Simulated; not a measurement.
```
GaIn4N
1.0
    3.20705     0.00000     0.00000
   -1.60352     2.77738     0.00000
    0.00000     0.00000    29.24100
Ga N In
1 1 4
Cartesian
  0.00000   1.85159   8.84051
  1.60352   0.92579   8.78877
  1.60352   0.92579  12.01117
  0.00000   1.85159  14.88793
  0.00000   0.00000  17.65834
  1.60352   0.92579  20.49455
```

Method: PBE+D3(BJ) (plane waves to 420 eV, PAW). Scalar-relativistic, without spin–orbit coupling. Its k-point mesh 15×15×1, Fermi–Dirac width 0.05 eV. A dipole correction is on.

Task: Name the layers and their stacking, and give its binding and band alignment.

Result: In-slab (1×1) on GaN-ML (1×1), started at antiparallel, shifted by (2/3,1/3) (facing In atop N, held by symmetry; GaN-ML a predicted or substrate-bound sheet, here free; layers strained to one cell); the local minimum reached from a spacing of 3.1 Å, and another start can end elsewhere.
step of the vacuum level across the stack (top less bottom): +0.24 eV
in-plane strain of In-slab against the same thin slab relaxed alone: -3.1 %
interaction energy of the frozen layers: -30.6 meV/Å²
interaction energy without the D3 term at this geometry: -5.4 meV/Å²
work functions of the lower and upper faces: 3.58 and 3.81 eV
electron and hole barriers of GaN-ML, by shifting the isolated sheet's edges rigidly with the potential inside it: 0.22 and 1.96 eV
work function of the free In-slab face: 3.86 eV
electron barrier by the Schottky–Mott rule, from the layers frozen as in the stack: 0.89 eV
